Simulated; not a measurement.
Take HgS in the zinc blende structure (space group F-43m, No. 216; a = 5.992 Å) as the base. Axes: x, y, z lie along the cube axes.

Computed with PBE (PAW; 420 eV plane waves; scalar-relativistic without spin-orbit coupling).

Strains are applied to the cell and any free atomic positions relax; under biaxial strain the out-of-plane vector relaxes too.

One change was made to it. Results:

```json
[
 {"quantity": "pressure (mean of the normal stresses, compression positive)", "base": "0.0 GPa", "after": "0.2 GPa"},
 {"quantity": "shortest interatomic distance", "base": "2.594 Å", "after": "2.590 Å"},
 {"quantity": "energy relative to the base (free energy F)", "base": "0 meV/atom", "after": "+0.3 meV/atom"}
]
```

### Question
Name the change that was made.
A. biaxial strain +2.08 %, plane normal [111], relaxed out of plane
B. biaxial strain +0.42 %, plane normal [111], relaxed out of plane
C. biaxial strain −2.50 %, plane normal [111], relaxed out of plane
D. biaxial strain −0.42 %, plane normal [111], relaxed out of plane

### Answer
D, biaxial strain −0.42 %, plane normal [111], relaxed out of plane. For comparison, the shortest interatomic distance in the other runs: biaxial strain +0.42 %, plane normal [111], relaxed out of plane gives 2.598 Å; biaxial strain +2.08 %, plane normal [111], relaxed out of plane gives 2.608 Å; biaxial strain −2.50 %, plane normal [111], relaxed out of plane gives 2.561 Å.

The mesh was chosen for an insulator and is coarse for the gapless case. No phonon test of stability was made. All final runs are without spin polarisation.
